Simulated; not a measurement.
Rh with two functionals, biaxial strain +0.38 %, plane normal [110], relaxed out of plane

The reference is Rh in the fcc (Cu type) structure (space group Fm-3m, No. 225; a = 3.832 Å; relaxed with 0.1 eV smearing). Axes: x, y, z lie along the cube axes.

(Cell as relaxed with PBE.)

Levels (PAW, earlier PAW set): PBE (420 eV, no spin-orbit coupling); r2SCAN (500 eV, no spin-orbit coupling).

Each level relaxes its own structure.

```csv
base,PBE,r2SCAN
volume per atom,14.07 Å³,13.74 Å³
lattice parameter a,3.832 Å,3.802 Å
band gap,zero,zero
```

Now apply this change: tensile biaxial strain of 0.38 % in the plane normal to [110], as in epitaxy on a mismatched substrate; the out-of-plane cell vector and the atoms relax.

| quantity | PBE | r2SCAN |
|---|---|---|
| mean in-plane stress (compression positive) | -2.0 GPa | -2.2 GPa |
| volume per atom | 14.14 Å³ | 13.81 Å³ |

PBE's in-plane stress lies 0.2 GPa above r2SCAN's; PBE's volume per atom lies 0.336 Å³ above r2SCAN's (2.4 %). Neither level is exact; r2SCAN is the comparison here, not a measurement.

A biaxial case was relaxed in a doubled cell and then solved in the primitive one. Stability against distortions was not tested. All final runs are without spin polarisation.
